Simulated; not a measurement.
Consider a 16-atom cell of Zn(O,S) started in the wurtzite structure, site fractions O 0.750, S 0.250, short-range order -0.11 in the first shell of the mixed sites (0 is random, a negative value favours unlike neighbours), space group Pmc2_1 at the end, an ordered arrangement that its symmetry holds. Its start:

```
CELL_PARAMETERS angstrom
      6.89048     0.00000     0.00000
      0.00000     5.92598     0.00000
      0.00000     0.00000     5.50314
ATOMIC_POSITIONS crystal
  Zn 0.00000 0.28838 0.95107
  Zn 0.50000 0.34341 0.01087
  Zn 0.28212 0.84938 0.01389
  Zn 0.71788 0.84938 0.01389
  Zn 0.28212 0.15062 0.51389
  Zn 0.71788 0.15062 0.51389
  Zn 0.50000 0.65659 0.51087
  Zn 0.00000 0.71162 0.45107
  S  0.00000 0.32075 0.37718
  O  0.50000 0.33870 0.37975
  O  0.27114 0.83602 0.37867
  O  0.72886 0.83602 0.37867
  O  0.27114 0.16398 0.87867
  O  0.72886 0.16398 0.87867
  O  0.50000 0.66130 0.87975
  S  0.00000 0.67925 0.87718
```

The mixing enthalpy is taken against the end members in the wurtzite type (which need not be the stable form of ZnS), relaxed in the same cell and mesh.

All values below come from PBE (plane waves to 420 eV, PAW). No spin–orbit coupling; PBE gaps are too small against experiment. Its k-point mesh 3×4×4, Fermi–Dirac width 0.01 eV.

```tsv
end member	weight	volume per atom (Å³)	PBE gap (eV)
ZnO	0.750	12.33	0.74
ZnS	0.250	20.18	2.08
```

Problem. Predict the alloy's volume, bond lengths, mixing enthalpy and gap.

Solution. 
| Quantity | Result |
|---|---|
| volume per atom | 13.94 Å³ |
| O–Zn bonds | 2.020 Å on average, from 2.004 to 2.038 (24) |
| S–Zn bonds | 2.318 Å on average, from 2.299 to 2.344 (8) |
| mixing enthalpy per site of the mixed sublattice | 95 meV |
| departure of the mean lattice parameter from Vegard's line | -0.3 % |
| PBE gap over the mesh and listed points off it | 1.06 eV |
| gap bowing from this cell (PBE) | 0.1 eV |
